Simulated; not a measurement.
Cubic perovskite RbCaF3 (cubic form, which distorts at low temperature) was calculated with BLYP (plane waves, PAW).

Run with plane-wave cutoff 520 eV, 8×8×8 k mesh, Fermi–Dirac smearing 0.01 eV, scalar-relativistic PAW data made under PBE.

Cell (relaxed at this level):

```
CELL_PARAMETERS angstrom
      4.54921     0.00000     0.00000
      0.00000     4.54921     0.00000
      0.00000     0.00000     4.54921
ATOMIC_POSITIONS crystal
  Rb 0.00000 0.00000 0.00000
  Ca 0.50000 0.50000 0.50000
  F  0.50000 0.00000 0.50000
  F  0.00000 0.50000 0.50000
  F  0.50000 0.50000 0.00000
```

Problem. What does this level give for the bulk modulus, band gap, smallest direct gap on the k points sampled and pressure derivative B′ of the bulk modulus?

Solution. 
- bulk modulus: 45.5 GPa
- band gap: 6.36 eV
- smallest direct gap on the k points sampled: 6.52 eV
- pressure derivative B′ of the bulk modulus: 4.6

Note: the relaxation could not lower the start's symmetry, so the cell can be a saddle point above a distorted one; the volume lies 7 % above that of the published cell.

Spin–orbit coupling is not included.

Computed values are for the static lattice.

Computing time: roughly 70 core-seconds.
